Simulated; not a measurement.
**GeS (model structure, started from the PtS type, P4₂/mmc, No. 131, 4 atoms in the cell): enthalpy of formation by level of theory**

No measured value is used here.

```json
[
 {"level (code)": "PBE", "value (eV/atom)": "(withheld)"},
 {"level (code)": "PBEsol", "value (eV/atom)": "0.039"},
 {"level (code)": "PBE-D3(BJ)", "value (eV/atom)": "0.035"}
]
```

Q: Fill in the missing entries.

A: 
- PBE, value (eV/atom): 0.086

Each level is taken at its own relaxed cell. The program's density-functional and Hartree–Fock values are scalar-relativistic unless marked +SOC, with PAW data made under PBE.

A model structure was made by putting elements into a prototype or built by hand; it is no filed structure, need not be a known phase, and can be a saddle point held by its symmetry.
